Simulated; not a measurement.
A structure of (Ru,Co) alloy cell CoRu (hexagonal close-packed start) (started ferromagnetic) off equilibrium:

```yaml
crystal:
  lattice:
    - [0.00000, -4.59806, -4.14382]
    - [0.00000, 4.59806, -4.14382]
    - [5.18531, 0.00000, 4.14382]
  atoms:
    - { symbol: Co, position: [0.58653, 0.41350, 0.25002], spin: 1.7 }
    - { symbol: Ru, position: [0.20099, 0.55105, 0.00204] }
    - { symbol: Ru, position: [0.70099, 0.05105, 0.00204] }
    - { symbol: Ru, position: [0.32395, 0.17401, 0.74796] }
    - { symbol: Co, position: [0.46150, 0.78847, 0.49998], spin: 1.7 }
    - { symbol: Co, position: [0.96150, 0.28847, 0.49998], spin: 1.7 }
    - { symbol: Co, position: [0.08653, 0.91350, 0.25002], spin: 1.7 }
    - { symbol: Ru, position: [0.82395, 0.67401, 0.74796] }
    - { symbol: Ru, position: [0.55105, 0.20099, 0.50204] }
    - { symbol: Ru, position: [0.17401, 0.32395, 0.24796] }
    - { symbol: Ru, position: [0.67401, 0.82395, 0.24796] }
    - { symbol: Co, position: [0.28847, 0.96150, 0.99997], spin: 1.7 }
    - { symbol: Co, position: [0.41350, 0.58653, 0.75002], spin: 1.7 }
    - { symbol: Co, position: [0.91350, 0.08653, 0.75002], spin: 1.7 }
    - { symbol: Ru, position: [0.05105, 0.70099, 0.50204] }
    - { symbol: Co, position: [0.78847, 0.46150, 0.99997], spin: 1.7 }
```

Level of theory: r2SCAN (plane waves to 500 eV, PAW). Scalar-relativistic, without spin–orbit coupling. Its k-point mesh 6×6×6, Fermi–Dirac width 0.05 eV.

Question: What forces act on the atoms (eV/Å, in the order given), and what is the pressure?

Answer: 
```csv
atom,Fx,Fy,Fz
Co1,0.009,0.174,0.000
Ru2,-0.328,-0.409,0.000
Ru3,-0.328,-0.409,0.000
Ru4,0.328,-0.409,0.000
Co5,-0.009,0.174,0.000
Co6,-0.009,0.174,0.000
Co7,0.009,0.174,0.000
Ru8,0.328,-0.409,0.000
Ru9,-0.328,0.409,0.000
Ru10,0.328,0.409,0.000
Ru11,0.328,0.409,0.000
Co12,-0.009,-0.174,0.000
Co13,0.009,-0.174,0.000
Co14,0.009,-0.174,0.000
Ru15,-0.328,0.409,0.000
Co16,-0.009,-0.174,0.000
```

Pressure: -5.31 GPa.
